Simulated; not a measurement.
Start of a relaxation of WS2 on SiC-ML (WS2 trigonal-prismatic (1H); facing atoms over hollows or bridges; SiC-ML a predicted or substrate-bound sheet, here free; layers strained to one cell):

```yaml
crystal:
  lattice:
    - [3.09123, 0.00000, 0.00000]
    - [-1.54562, 2.67709, 0.00000]
    - [0.00000, 0.00000, 24.49000]
  atoms:
    - { symbol: Si, position: [0.33333, 0.66667, 0.36750] }
    - { symbol: C, position: [0.66667, 0.33333, 0.36750] }
    - { symbol: S, position: [0.00000, 0.00000, 0.50429] }
    - { symbol: W, position: [0.66667, 0.33333, 0.56840] }
    - { symbol: S, position: [0.00000, 0.00000, 0.63250] }
```

The numbers are results of PBE+D3(BJ) (plane waves to 420 eV, PAW), not measurements. No spin–orbit coupling. Its k-point mesh 12×12×1, Fermi–Dirac width 0.01 eV. A dipole correction is on.

Held fixed: the whole cell; free forces relaxed under 0.012 eV/Å.

Problem. What does it relax into, and how much energy is released?

Solution. The energy falls by 0.030 eV, and the end has space group P3m1, which the start had and the run cannot lower; the largest move of an atom within the cell is 0.110 Å (Si1).

```yaml
crystal:
  lattice:
    - [3.09123, 0.00000, 0.00000]
    - [-1.54562, 2.67709, 0.00000]
    - [0.00000, 0.00000, 24.49000]
  atoms:
    - { symbol: Si, position: [0.33333, 0.66667, 0.37197] }
    - { symbol: C, position: [0.66667, 0.33333, 0.37126] }
    - { symbol: S, position: [0.00000, 0.00000, 0.50025] }
    - { symbol: W, position: [0.66667, 0.33333, 0.56566] }
    - { symbol: S, position: [0.00000, 0.00000, 0.63103] }
```
